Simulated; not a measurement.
# Dielectric-response calculation of NaNbO3 (P4/mbm, 10 atoms in the cell) at several settings

```
NaNbO3
1.0
    5.56896     0.00000     0.00000
    0.00000     5.56896     0.00000
    0.00000     0.00000     3.94408
Nb Na O
2 2 6
Cartesian
  0.00000   0.00000   0.00000
  2.78448   2.78448   0.00000
  0.00000   2.78448   1.97204
  2.78448   0.00000   1.97204
  0.00000   0.00000   1.97204
  2.78448   2.78448   1.97204
  1.51420   1.27028   0.00000
  4.29868   1.51420   0.00000
  4.05476   4.29868   0.00000
  1.27028   4.05476   0.00000
```

Base: the program with LDA (PW92), default PAW files made with PBE. Its settings: kpoints.mp_grid.grid = 4 4 6; hamiltonian.xc = lda; hamiltonian.pseudopotentials = {kind: paw} (the program's default PAW files); scf.occupations.method = fermi_dirac; scf.occupations.width = 0.05 eV. Starting volume 12.23 Å³ per atom.

Each line gives the change from the base single point and the result:

- scf.occupations.method: fermi_dirac → fixed; scf.occupations.width: 0.05 eV → default; dielectric: default → true: ε∞ (xx, yy, zz) 6.16, 6.16, 6.17; Born charges (mean of the diagonal, e) Nb 9.39, Nb 9.39, Na 1.13, Na 1.13, O -3.52, O -3.52, O -3.50, O -3.50, O -3.50, O -3.50.
- kpoints.mp_grid.grid: 4 4 6 → 3 3 4; scf.occupations.method: fermi_dirac → fixed; scf.occupations.width: 0.05 eV → default; dielectric: default → true: ε∞ (xx, yy, zz) 6.16, 6.16, 6.17; Born charges (mean of the diagonal, e) Nb 9.39, Nb 9.39, Na 1.13, Na 1.13, O -3.52, O -3.52, O -3.50, O -3.50, O -3.50, O -3.50.
- kpoints.mp_grid.grid: 4 4 6 → 6 6 9; scf.occupations.method: fermi_dirac → fixed; scf.occupations.width: 0.05 eV → default; dielectric: default → true: ε∞ (xx, yy, zz) 6.16, 6.16, 6.17; Born charges (mean of the diagonal, e) Nb 9.40, Nb 9.40, Na 1.13, Na 1.13, O -3.52, O -3.52, O -3.50, O -3.50, O -3.50, O -3.50.

The starting cell comes from a database of published, mostly measured structures (it also holds non-ambient and calculated ones), without a prior relaxation at this level. In the base run, with a pressure of about -5 GPa the cell is away from its equilibrium volume at this level.

The response is that of clamped ions in this unrelaxed cell, which was measured at 888 K. The listed mesh is not the one on which the response is summed: with 4 4 6, the program solved it on 6×6×8 k-points and summed the susceptibility on 8×8×12. The close agreement between the lines therefore doesn't show that a response solved directly on the coarse meshes would be converged.

Keys are those of the program.
